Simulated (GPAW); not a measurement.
GPAW run on N2 (P2_13, 8 atoms in the cell): self-consistent single point.

Computed with PBEsol, GPAW PAW datasets PBEsol (made by gpaw-setup) (plane waves; GPAW 25.7.0).

```yaml
crystal:
  lattice:
    - [5.81510, 0.00000, 0.00000]
    - [0.00000, 5.81510, 0.00000]
    - [0.00000, 0.00000, 5.81510]
  atoms:
    - { symbol: N, position: [0.06390, 0.06390, 0.06390] }
    - { symbol: N, position: [0.43610, 0.93610, 0.56390] }
    - { symbol: N, position: [0.56390, 0.43610, 0.93610] }
    - { symbol: N, position: [0.93610, 0.56390, 0.43610] }
    - { symbol: N, position: [0.95414, 0.95414, 0.95414] }
    - { symbol: N, position: [0.54586, 0.04586, 0.45414] }
    - { symbol: N, position: [0.45414, 0.54586, 0.04586] }
    - { symbol: N, position: [0.04586, 0.45414, 0.54586] }
```

Reference input (self-consistent single point, DFT PBE, plane waves, GPAW PAW datasets PBE (gpaw-data 1.0.1)): mode = pw; ecut = 950 eV; xc = PBE; kpts = 6 6 6; mesh shift (steps) = 0 0 0; occupations.name = fermi-dirac; occupations.width = 0.02 eV; nbands = -8; convergence.density = 1e-05 e/electron; convergence.energy = 1e-05 eV/electron; convergence.bands = -6; symmetry.symmorphic = false. This run's input differs from it in these lines:

```diff
@@ -19,3 +19,3 @@
 calc = GPAW(mode={'name': 'pw', 'ecut': 950},
-            xc='PBE',
+            xc='PBEsol',
             kpts={'size': (6, 6, 6), 'gamma': True},
```

Its files differ too (potentials: GPAW PAW datasets PBEsol (made by gpaw-setup)).

Output (repeated stretches shortened):

```
     iter     time        total  log10-change:
                         energy   eigst   dens
iter:   1 --:--:--   -72.392843   +0.74
iter:   2 --:--:--   -72.197399   -0.69  -0.92
iter:   3 --:--:--   -69.424495   -0.55  -0.93
iter:   4 --:--:--   -69.860466   -0.74  -1.44
iter:   5 --:--:--   -70.475738   -1.15  -1.34
iter:   6 --:--:--   -69.326464   -1.04  -1.16
iter:   7 --:--:--   -69.334439   -2.13  -2.59
iter:   8 --:--:--   -69.332513   -3.28  -2.52
iter:   9 --:--:--   -69.331748   -3.37  -2.57
iter:  10 --:--:--   -69.331836   -3.87  -3.09
iter:  11 --:--:--   -69.331820c  -4.60  -3.10
iter:  12 --:--:--   -69.331896c  -4.28  -3.17
iter:  13 --:--:--   -69.331776c  -5.44  -3.12
iter:  14 --:--:--   -69.331780c  -6.65  -3.50
iter:  15 --:--:--   -69.331755c  -5.70  -3.49
   [... 4 lines left out ...]
iter:  20 --:--:--   -69.331753c  -7.08  -3.94
iter:  21 --:--:--   -69.331753c  -6.90  -4.23
iter:  22 --:--:--   -69.331753c  -7.02  -4.37
iter:  23 --:--:--   -69.331753c  -7.31  -4.34
iter:  24 --:--:--   -69.331753c  -7.89c -4.87
iter:  25 --:--:--   -69.331753c  -7.77c -4.76
iter:  26 --:--:--   -69.331753c  -7.83c -4.82
iter:  27 --:--:--   -69.331753c  -8.57c -4.87
iter:  28 --:--:--   -69.331753c  -8.93c -5.75c
Converged after 28 iterations.

Dipole moment: (-0.000000, -0.000000, -0.000000) |e|*Ang

Energy contributions relative to reference atoms: (reference = -11807.760718)

Kinetic:        +72.521776
Potential:      -91.686255
External:        +0.000000
XC:             -51.066116
Entropy (-ST):   -0.000000
Local:           +0.898843
SIC:             +0.000000
--------------------------
Free energy:    -69.331753
Extrapolated:   -69.331753

Showing only first 2 kpts
 Kpt  Band  Eigenvalues  Occupancy
  0    18     -6.28222    2.00000
  0    19     -6.28222    2.00000
  0    20      1.17724    0.00000
  0    21      1.17724    0.00000

  1    18     -6.27774    2.00000
  1    19     -6.27656    2.00000
  1    20      1.21240    0.00000
  1    21      1.21959    0.00000

Fermi level: -4.03070

Gap: 7.442 eV
Transition (v -> c):
   [... lines left out ...]
Direct gap: 7.459 eV
   [... lines left out ...]
  2 N    -0.44059    0.44059    0.44059
  3 N     0.44059   -0.44059    0.44059
  4 N     0.43340    0.43340    0.43340
  5 N    -0.43340   -0.43340    0.43340
  6 N     0.43340   -0.43340   -0.43340
  7 N    -0.43340    0.43340   -0.43340

Stress tensor:
     0.004986     0.000000    -0.000000
     0.000000     0.004986     0.000000
    -0.000000     0.000000     0.004986
Stress (GPa, Voigt): [ 0.7989  0.7989  0.7989  0.     -0.      0.    ]
```

The run converged in 28 iterations. GPAW prints stress with tension positive. Against the reference run the largest force goes from 0.543 to 0.763 eV/Å and the gap on the mesh goes from 7.472 to 7.442 eV.

At such cutoffs GPAW's stress carries a finite-basis (Pulay) error, which enters relaxed cells too; its log prints stress with tension positive.

The starting cell comes from a database of computed structures (which also holds hypothetical and non-ambient phases and stackings), without a prior relaxation at this level.

Cost on one core of a shared machine: roughly 3 min.
